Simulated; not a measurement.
Most stable of the computed structures of the (331) surface of diamond against the chemical potentials. Δμ(H) counts from half an H2 molecule at 0 K. Candidates: H on 5 of 6 dangling bonds, none on a one-bond C at depth 0.2 Å; H on every dangling bond; no caps; H on 5 of 6 dangling bonds, none on a one-bond C at depth 0.8 Å. Reservoirs: C: graphite. These are constructed structures in small cells; real faces may alloy, dewet or reconstruct in larger ones, and not all known structures of the face are among them. Slabs of about 10 Å, Fermi-Dirac smearing of 0.025 eV. Bottom of the slabs: built like the top, H on every dangling bond, free. Relaxed from the named starts with such symmetry as they have, on meshes of like density; energies extrapolated to zero smearing; the slab with H on every dangling bond was run without spin, the others spin-polarised, in an order that fits the cell; no spin-orbit coupling, no U.

Level of theory: PBE (plane waves to 420 eV, PAW).

```json
[
 {"Δμ(H) (eV)": "-2.0", "lowest structure": "(withheld)"},
 {"Δμ(H) (eV)": "-1.5", "lowest structure": "H on every dangling bond"},
 {"Δμ(H) (eV)": "-1.0", "lowest structure": "H on every dangling bond"},
 {"Δμ(H) (eV)": "-0.5", "lowest structure": "H on every dangling bond"},
 {"Δμ(H) (eV)": "0.0", "lowest structure": "(withheld)"}
]
```

Task: Some entries are withheld; supply them.

Result: 
- -2.0, lowest structure: no caps
- 0.0, lowest structure: H on every dangling bond
